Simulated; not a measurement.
F on the 1x1 (001) surface of tetragonal MoSi2 (cut with top plane Si), one in a 1x1 cell, energies for each (10.3 Å²). Energies are against ½ F2(g), without zero-point or thermal terms; each row is named by its start.

Host crystal: tetragonal MoSi2, a metal or without a clear band gap (PBE).

Method: PBE (plane waves to 420 eV, PAW).

Slab: 7 atoms, 6.3 Å thick at the start under the adsorbate (thin: gaps and levels are the slab's own); k 10x10x1, smearing 0.1 eV, dipole-corrected; 3 atoms held, the rest relaxed; each run with such symmetry as its start has; no spin, no spin-orbit, no U, no dispersion correction.

A negative adsorption energy means that the adsorbate is more stable on the surface than in its reference. Heights count from the host atoms within 0.3 Å of the top one.

| starting site | E_ads (eV) | height (Å) | nearest host atom (Å) | bonded to | Δ work function (eV) | lateral drift (Å) |
|---|---|---|---|---|---|---|
| top Si | [?] | 1.61 | Si 1.61 | Si | 2.28 | 0.0 |
| over Mo at depth 1.2 Å | [?] | 1.10 | Mo 2.35 | Mo | [?] | 0.0 |
| bridge Si-Si (span 3.2 Å) | -2.84 | 1.32 | Si 2.08 | 2 Si | [?] | 0.0 |

Problem. Some entries are withheld; supply them.

Solution. 
- top Si, E_ads (eV): -4.24
- over Mo at depth 1.2 Å, E_ads (eV): -2.37
- over Mo at depth 1.2 Å, Δ work function (eV): 2.00
- bridge Si-Si (span 3.2 Å), Δ work function (eV): 1.49
